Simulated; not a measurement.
Output of an unnamed-code run (abridged):

```
WARN the atoms were moved onto the symmetric positions of the space group found under crystal.symmetry.tolerance 1.0e-5 (fractional …
WARN dft: RAYON_NUM_THREADS=1 ignored (pool sized by the plan → 1); use --threads N
Pseudopotentials: kind: paw
Pseudopotential: Fe, paw, valence charge 16
Pseudopotential: Ge, paw, valence charge 14
Crystal: 6 atoms, lattice volume = 87.695 Å³
Basis set: ecut = 420 eV, 1675 PW (Γ)
Bands: 62, of which v1, the nominal top of the filled ones, is band 45 counted from 1 (44 counted from 0)
Symmetry: 12 space group operations
Space group: P6mm (ITA 183), of the structure as read, at distance tolerance 4.4e-5 Å
Magnetic group: BNS 183.185 (UNI 1415), of the structure as read, at distance tolerance 4.4e-5 Å
k-points: 15 of 125 (time reversal used)
PAW frozen core: Fe, regenerated for the run's functional, and the local potential with it
PAW frozen core: Ge, regenerated for the run's functional, and the local potential with it
Initial density: superposition of atomic densities (chi_scale 0.1, normalization cell)
Starting moments: Σ|m| = 12 μB on 3 of 6 sites
Initial wavefunctions: pseudopotential atomic-orbital guess
Eigensolver: davidson
Functional: x = slater, c = lda
SCF iter   1: F=—  HF=-25909.170224 eV  |F-HF|=—  |Δ(HF+E_count)|=         —  Δρ=1.87e-1 (↑1.87e-1 ↓1.39e-1)  dr2=4.08e0  dr2_m=2.08e1  M=4.228 μB ∫|m|=4.925 μB  β_m=0.30  ethr=3.10e-3  ⟨swp⟩=5.7  Hψ=6507  notcnv=0  defer=5
Mixer restart at iter 1: flushing history
all-band conjugate gradients solve this SCF's bands
preconditioner: auto → Kerker (q_TF=auto, 2.740 Å⁻¹)
spin=Collinear: Kerker preconditioning applied to the charge; magnetization (m = ρ↑ − ρ↓) channel mixes plain (no charge-response kernel on spin).
SCF iter   2: F=—  HF=-25907.338188 eV  |F-HF|=—  |Δ(HF+E_count)|=    1.83e0  Δρ=1.17e-1 (↑1.15e-1 ↓1.17e-1)  dr2=3.12e0  dr2_m=1.05e1  M=4.110 μB ∫|m|=4.823 μB  β_m=0.64  ethr=3.10e-3  ⟨swp⟩=2.0  Hψ=2472  notcnv=0  defer=152
   [... lines left out ...]
SCF iter  12: F=—  HF=-25908.135103 eV  |F-HF|=—  |Δ(HF+E_count)|=   8.79e-6  Δρ=7.34e-5 (↑4.17e-5 ↓7.34e-5)  dr2=8.23e-6  dr2_m=2.58e-7  M=3.671 μB ∫|m|=4.246 μB  β_m=0.95  ethr=6.11e-8  ⟨swp⟩=1.9  Hψ=2170  notcnv=0  defer=155
SCF iter  13: F=—  HF=-25908.135102 eV  |F-HF|=—  |Δ(HF+E_count)|=   1.02e-6  Δρ=1.81e-5 (↑3.99e-6 ↓1.81e-5)  dr2=3.93e-7  dr2_m=6.45e-8  M=3.671 μB ∫|m|=4.246 μB  β_m=0.98  ethr=9.15e-9  ⟨swp⟩=2.0  Hψ=2240  notcnv=0  defer=155
SCF iter  14: F=—  HF=-25908.135102 eV  |F-HF|=—  |Δ(HF+E_count)|=   1.13e-7  Δρ=6.57e-6 (↑3.05e-6 ↓6.57e-6)  dr2=8.04e-8  dr2_m=3.00e-9  M=3.671 μB ∫|m|=4.246 μB  β_m=0.99  ethr=4.36e-10  ⟨swp⟩=1.7  Hψ=2046  notcnv=0  defer=155
SCF iter  15: F=-25908.135102 eV  HF=-25908.135102 eV  |F-HF|=7.48e-9  |Δ(HF+E_count)|=   1.04e-9  Δρ=1.52e-6 (↑1.08e-6 ↓1.52e-6)  dr2=6.18e-9  dr2_m=5.68e-11  M=3.671 μB ∫|m|=4.246 μB  ethr=8.93e-11  ⟨swp⟩=8.2  Hψ=7246  notcnv=0
SCF 1 converged in 15 iterations: F = -25908.135102 eV  dr2 = 6.18e-9
SCF converged after 15 iterations
Magnetization: 3.6715 μB (46.8357 up, 43.1643 down)
Absolute magnetization: 4.2477 μB (∫|ρ↑−ρ↓|, with the PAW one-centre terms)
Spin contamination: 0.0863 ħ² per cell (⟨S²⟩ above its minimum at these occupations)
Per-site moments (μB) at R_I (Å): [(1.2959535109503828, 1.0256013065493201), (1.2959535109503848, 1.0256013065493201), (1.2959535109503841, 1.0256013065493201), (-0.05661727462542692, 1.0258086554972938), (-0.04335938119876005, 1.031513940806797), [...]
Free energy (F): -25908.135102 eV
Harris-Foulkes:  -25908.135102 eV  (|F-HF|=7.48e-9)
Internal energy: -25907.964501 eV  (E = F + TS)
E sigma→0 (E₀):  -25908.049802 eV
Entropy (-TS):   -0.170601 eV (-28.434 meV/atom)
Fermi energy:    14.181912 eV
--- Per-component energies (eV) ---
  E_band       = -1066.513001
  E_kinetic    = 1399.361979
  E_local      = -14309.959011  (includes V_loc(G=0)·N_el)
  E_nonlocal   = 1928.510241
  E_hartree    = 6207.762088
  E_xc         = -580.110565
  E_vxc        = -654.334828  (∫ρ·V_xc dr)
  E_paw        = -9740.038748  (= ΣΔE_a)
  E_vpaw       = -1845.611880  (= ΣTr[D̂ρ^β])
  E_aug_tail   = 0.003404  (compensation charges beyond the density's cutoff)
  E_ewald      = -10820.423475
  E_core_change = 6.929586  (= ΣΔE_core)
  E_smearing   = -0.170601  (= −TS)
  E_closure    = -0.000000  (closes the sum)
  Σ components = -25908.135102   (vs F -25908.135102, Δ=0.00e0)
--- Forces (eV/Å), atoms counted from 1 ---
  atom   1  Fe     0.00000000    -0.00000000     0.03328076
  atom   2  Fe     0.00000000     0.00000000     0.03328076
  atom   3  Fe    -0.00000000    -0.00000000     0.03328076
  atom   4  Ge     0.00000000     0.00000000    -0.21228652
  atom   5  Ge     0.00000000     0.00000000     0.05622810
  atom   6  Ge    -0.00000000    -0.00000000     0.05622810
  max |Σ_I F_I| component: 1.20e-5 eV/Å
--- Stress (GPa, compression-positive) ---
      -12.240141      -0.000000       0.000000
       -0.000000     -12.240141      -0.000000
        0.000000       0.000000     -15.510183
  P = ⅓ Tr σ = -13.3302 GPa (-133.302 kbar)
  The stress holds the Pulay correction. Without it, at fixed plane waves, as pw.x and ABINIT print it: P = -13.4243 GPa
--- Band table (eV; the first three rows and the last of 30) ---
  k-point 0 ↑: bands = ["-72.7670", "-72.7195", "-72.7195", "-39.4786", "-39.3004", "-39.3004", "-39.1745", "-39.1315", "-39.1315", "-39.1087", "-39.1073", "-39.1073", "-10.7964", "-10.7235", "-10.7235", "-10.6685", "-10.6685", "-10.6247", [...]
  k-point 1 ↑: bands = ["-72.7670", "-72.7195", "-72.7195", "-39.4785", "-39.3004", "-39.3004", "-39.1750", "-39.1316", "-39.1316", "-39.1087", "-39.1073", "-39.1073", "-10.7952", "-10.7243", "-10.7243", "-10.6679", "-10.6679", "-10.6242", [...]
  k-point 2 ↑: bands = ["-72.7670", "-72.7195", "-72.7195", "-39.4782", "-39.3004", "-39.3004", "-39.1758", "-39.1319", "-39.1319", "-39.1086", "-39.1073", "-39.1073", "-10.7932", "-10.7255", "-10.7255", "-10.6669", "-10.6669", "-10.6232", [...]
  k-point 14 ↓: bands = ["-71.3136", "-71.3034", "-71.2837", "-37.9587", "-37.8862", "-37.8564", "-37.7962", "-37.7925", "-37.7833", "-37.7828", "-37.7642", "-37.7193", "-10.8007", "-10.7385", "-10.7372", "-10.7081", "-10.6766", "-10.6522", [...]
```

The structure:

```xyz
6
Lattice="4.9726 0.0000 0.0000 -2.4863 4.3064 0.0000 0.0000 0.0000 4.0952" Properties=species:S:1:pos:R:3 pbc="T T T"
Fe     2.4863     0.0000     0.0000
Fe     1.2432     2.1532     0.0000
Fe    -1.2432     2.1532     0.0000
Ge     0.0000     0.0000     0.0500
Ge     0.0000     2.8709     2.0476
Ge     2.4863     1.4355     2.0476
```
Moments meant for the start (each program seeds them in its own way; μB, in the order of the atoms Fe Fe Fe Ge Ge Ge): 4.0 4.0 4.0 0.0 0.0 0.0.

Problem. Reconstruct the input of this run.

Solution. Other spellings and defaults could give the same log, and not every line can be read from it. The input that was run (DFT, LDA (PW92), plane waves, default PAW files made with PBE):

Unnamed-code input:
```yaml
crystal:
  lattice:
    - [4.972612, 0.000000, 0.000000]
    - [-2.486306, 4.306409, 0.000000]
    - [0.000000, 0.000000, 4.095181]
  atoms:
    - { symbol: Fe, position: [0.500000, 0.000000, 0.000000], spin: 4.0 }
    - { symbol: Fe, position: [0.500000, 0.500000, 0.000000], spin: 4.0 }
    - { symbol: Fe, position: [0.000000, 0.500000, 0.000000], spin: 4.0 }
    - { symbol: Ge, position: [0.000000, 0.000000, 0.012209] }
    - { symbol: Ge, position: [0.333333, 0.666667, 0.500000] }
    - { symbol: Ge, position: [0.666667, 0.333333, 0.500000] }
basis:
  ecutwfc: 420.0
kpoints:
  mp_grid:
    grid: [5, 5, 5]
hamiltonian:
  xc: lda
  pseudopotentials:
    kind: paw
magnetization:
  spin_polarized: true
scf:
  occupations:
    method: fermi_dirac
    width: 0.1
output:
  forces: true
  eigenvalues: true
  stress: true
```

The starting cell comes from a database of computed structures (which also holds hypothetical and non-ambient phases and stackings), without a prior relaxation at this level. Its lattice was rescaled by up to half a per cent. One atom was moved a little off its site on purpose. The magnetic order is the one reached from the typed start; others were not searched systematically. With a pressure of about -13 GPa the cell is away from its equilibrium volume at this level. The unnamed code's pressure includes its estimate of the finite-basis (Pulay) stress.

The unnamed code is a program for electronic structure.
